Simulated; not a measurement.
Take Ir in the fcc (Cu type) structure (space group Fm-3m, No. 225; a = 3.8713 Å; relaxed with 0.1 eV smearing) as the base. Axes: x, y, z lie along the cube axes.

One thing is altered: compressive biaxial strain of 1.43 % in the plane normal to [001], as in epitaxy on a mismatched substrate; the out-of-plane cell vector and the atoms relax.

Levels (PAW, earlier PAW set): PBE (420 eV, no spin-orbit coupling); r2SCAN (500 eV, no SOC).

The geometry is relaxed with PBE.

```
Item            Value
------------  -------
PBE pressure  6.5 GPa
```

Problem. What does r2SCAN give at this geometry for the pressure?

Solution. The pressure decreases by 7.3 GPa, from 6.5 GPa to -0.8 GPa.

Single points use the geometry relaxed with PBE. Their cutoffs differ, which shifts pressures a little. No phonon test of stability was made. All final runs are without spin polarisation.
